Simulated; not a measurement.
Base system: BaHCl (space group P4/nmm, No. 129; a = 4.400 Å, c = 7.237 Å).

Levels (PAW): r2SCAN (500 eV, spin-orbit coupling left out); HSE06 (420 eV, without spin-orbit coupling).

The geometry is relaxed with r2SCAN.

| Property | Value |
|---|---|
| r2SCAN band gap | 3.79 eV |

What does HSE06 give at this geometry for the band gap?

The band gap grows by 0.73 eV to 4.52 eV.

Single points use the geometry relaxed with r2SCAN. HSE06 was sampled on its mesh, a few special points and the semilocal edge points, so its gap is an upper bound. Stability against distortions was not tested.
